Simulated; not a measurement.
**KNbO3: point defects**

Consider a 20-atom supercell of KNbO3 in the cubic perovskite structure (space group Pm-3m, No. 221) at its relaxed geometry.

```yaml
crystal:
  lattice:
    - [3.98670, -3.98670, -3.98670]
    - [-3.98670, 3.98670, -3.98670]
    - [3.98670, 3.98670, 3.98670]
  atoms:
    - { symbol: K, position: [0.50000, 0.50000, 0.00000] }
    - { symbol: K, position: [0.00000, 0.00000, 0.00000] }
    - { symbol: K, position: [0.00000, 0.50000, 0.50000] }
    - { symbol: K, position: [0.50000, 0.00000, 0.50000] }
    - { symbol: Nb, position: [0.50000, 0.50000, 0.50000] }
    - { symbol: Nb, position: [0.00000, 0.00000, 0.50000] }
    - { symbol: Nb, position: [0.00000, 0.50000, 0.00000] }
    - { symbol: Nb, position: [0.50000, 0.00000, 0.00000] }
    - { symbol: O, position: [0.25000, 0.50000, 0.25000] }
    - { symbol: O, position: [0.75000, 0.00000, 0.25000] }
    - { symbol: O, position: [0.75000, 0.50000, 0.75000] }
    - { symbol: O, position: [0.25000, 0.00000, 0.75000] }
    - { symbol: O, position: [0.75000, 0.75000, 0.50000] }
    - { symbol: O, position: [0.25000, 0.25000, 0.50000] }
    - { symbol: O, position: [0.25000, 0.75000, 0.00000] }
    - { symbol: O, position: [0.75000, 0.25000, 0.00000] }
    - { symbol: O, position: [0.50000, 0.25000, 0.25000] }
    - { symbol: O, position: [0.00000, 0.75000, 0.25000] }
    - { symbol: O, position: [0.00000, 0.25000, 0.75000] }
    - { symbol: O, position: [0.50000, 0.75000, 0.75000] }
```

One neutral defect a cell, atoms relaxed at fixed cell.

Calculations: Kohn–Sham DFT with the PBEsol functional, run with PAW and 420 eV plane waves, spin-orbit coupling left out, earlier PAW set.

```json
[
 {"case": "perfect supercell", "gap of the supercell": "1.53 eV", "pressure": "0.0 GPa", "largest displacement of a host atom from its site in the perfect cell": "–", "total moment of the cell": "–"},
 {"case": "Re on a Nb site, symmetric start", "gap of the supercell": "zero", "pressure": "-3.7 GPa", "largest displacement of a host atom from its site in the perfect cell": "0.06 Å", "total moment of the cell": "0.1 μB"},
 {"case": "O interstitial (started 1.73 Å from the nearest host atom), symmetric start", "gap of the supercell": "0.78 eV", "pressure": "9.1 GPa", "largest displacement of a host atom from its site in the perfect cell": "0.46 Å", "total moment of the cell": "2.0 μB"},
 {"case": "Mo on a Nb site, symmetric start", "gap of the supercell": "zero", "pressure": "-2.7 GPa", "largest displacement of a host atom from its site in the perfect cell": "0.04 Å", "total moment of the cell": "0.3 μB"}
]
```

Other magnetic orders, which the real material may have, were not ruled out. The cell is small, so the values are those of an ordered compound at a high defect concentration; dilute-limit values will differ. A case with no gap was solved on a k-mesh chosen for an insulator, which is coarse for it. The defect started on the symmetric site and kept its symmetry, so it may sit on a saddle. Seeded moments were not kept for Re on a Nb site and Mo on a Nb site. No Hubbard U is applied, and correlation can decide whether such a compound is a metal. A gap here joins edges of opposite spin (a spin-flip gap). Many cubic perovskites are stable only at high temperature; tilts and polar distortions were not tested. This is not the structure that KNbO3 has at room temperature and ambient pressure.
